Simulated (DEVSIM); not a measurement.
Structure: abrupt GaP n-p junction, at 300 K.

```tsv
layer (left to right)	material	thickness (μm)	Nd (cm⁻³)	Na (cm⁻³)	τn (s)	τp (s)
1	GaP	0.520	4.7e17	-	2.3e-6	2.3e-6
2	GaP	0.410	-	2.3e15	2.3e-6	2.3e-6
```

Left contact: ohmic. Right contact: ohmic. Voltage is applied to the left contact. Recombination: SRH at mid-gap, Auger. Mobility is μmin + (μ − μmin)/(1 + (N/Nref)^α).

This is a model device: material constants are rounded textbook-type values typed into the input, and sizes, dopings and lifetimes were drawn at random. Values at 300 K.

| parameter | GaP |
|---|---|
| gap (eV) | 2.26 |
| affinity (eV) | 3.8 |
| permittivity | 11.1 |
| Nc (cm⁻³) | 1.8e19 |
| Nv (cm⁻³) | 1.9e19 |
| μn (cm²/Vs) | 250 |
| μp (cm²/Vs) | 150 |
| μn,min | 10 |
| μp,min | 10 |
| Nref,n | 4.4e18 |
| Nref,p | 1e18 |
| αn | 0.8 |
| αp | 0.85 |
| Cn (cm⁶/s) | 1e-30 |
| Cp (cm⁶/s) | 1e-30 |

DEVSIM, 1D drift-diffusion, Boltzmann statistics, complete ionisation; no tunnelling, impact ionisation, image-force lowering or self-heating.

Task: Tabulate band edges, carrier densities and field at 5.0 V on the left contact.

Result: Energies count from the Fermi level of the right contact; mesh points crowd at the junctions.

| x (μm) | Ec (eV) | Ev (eV) | n (cm⁻³) | p (cm⁻³) | field (V/cm) |
|---|---|---|---|---|---|
| 0.000 | -4.906 | -7.166 | 4.7e17 | < 1e2 | ≈ 0 |
| 0.01332 | -4.906 | -7.166 | 4.7e17 | < 1e2 | ≈ 0 |
| 0.03333 | -4.906 | -7.166 | 4.7e17 | < 1e2 | ≈ 0 |
| 0.06338 | -4.906 | -7.166 | 4.7e17 | < 1e2 | ≈ 0 |
| 0.1244 | -4.906 | -7.166 | 4.7e17 | < 1e2 | ≈ 0 |
| 0.2001 | -4.906 | -7.166 | 4.7e17 | < 1e2 | ≈ 0 |
| 0.2994 | -4.906 | -7.166 | 4.7e17 | < 1e2 | ≈ 0 |
| 0.3992 | -4.906 | -7.166 | 4.7e17 | < 1e2 | ≈ 0 |
| 0.4485 | -4.906 | -7.166 | 4.7e17 | < 1e2 | ≈ 0 |
| 0.4812 | -4.905 | -7.165 | 4.5e17 | < 1e2 | 1800 |
| 0.5031 | -4.870 | -7.130 | 1.2e17 | < 1e2 | 50000 |
| 0.5200 | -4.685 | -6.945 | 9.3e13 | < 1e2 | 170000 |
| 0.5333 | -4.459 | -6.719 | 1.4e10 | < 1e2 | 170000 |
| 0.5529 | -4.123 | -6.383 | 33000 | < 1e2 | 170000 |
| 0.5960 | -3.394 | -5.654 | < 1e2 | < 1e2 | 170000 |
| 0.6460 | -2.555 | -4.815 | < 1e2 | < 1e2 | 170000 |
| 0.7123 | -1.458 | -3.718 | < 1e2 | < 1e2 | 160000 |
| 0.7892 | -0.207 | -2.467 | < 1e2 | < 1e2 | 160000 |
| 0.8592 | 0.914 | -1.346 | < 1e2 | < 1e2 | 160000 |
| 0.8913 | 1.420 | -0.840 | < 1e2 | 150000 | 160000 |
| 0.9128 | 1.759 | -0.501 | < 1e2 | 7.2e10 | 160000 |
| 0.9300 | 2.027 | -0.233 | < 1e2 | 2.3e15 | 160000 |
